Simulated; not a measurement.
The parent structure is HfC in the rock salt structure (space group Fm-3m, No. 225; a = 4.651 Å; relaxed with 0.1 eV smearing). Axes: x, y, z lie along the cube axes.

The values are results of PBE (PAW; 420 eV plane waves; no SOC), not measurements.

For the base:

- Shortest interatomic distance: 2.326 Å

Now apply this change: uniaxial strain ε_zz = −3.00 %, all other strain components held at zero, atoms relaxed at fixed cell.

**Question.** What happens to the stress?

**Answer.** The stress (xx, yy, zz, yz, xz, xy; compression positive) comes out as (3.2, 3.2, 17.6, 0.0, 0.0, 0.0) GPa.

**Question.** What happens to the shortest interatomic distance?

**Answer.** The shortest interatomic distance shrinks by 0.070 Å (2.326 Å → 2.256 Å).

**Question.** What happens to the energy relative to the base?

**Answer.** The energy goes up by 20 meV/atom.

Stability against distortions was not tested. The final runs are not spin-polarised.
